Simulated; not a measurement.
**A computed series for Ge: response to strain**

Consider Ge in the diamond structure (space group Fd-3m, No. 227; a = 5.622 Å). Axes: x, y, z lie along the cube axes.

Strains are applied to the cell and any free atomic positions relax.

All numbers come from LDA, no SOC.

Candidates:
(a) uniaxial strain ε_zz = +1.50 %
(b) uniaxial strain ε_zz = −3.00 %
(c) uniaxial strain ε_zz = +0.50 %

Notes on the quantities. energy relative to the base: free energy F.

Order them by energy relative to the base, lowest first.

(c) uniaxial strain ε_zz = +0.50 % (+0.2 meV/atom), (a) uniaxial strain ε_zz = +1.50 % (+1.8 meV/atom), (b) uniaxial strain ε_zz = −3.00 % (+7.8 meV/atom)

Whether these cells are dynamically stable was not tested.
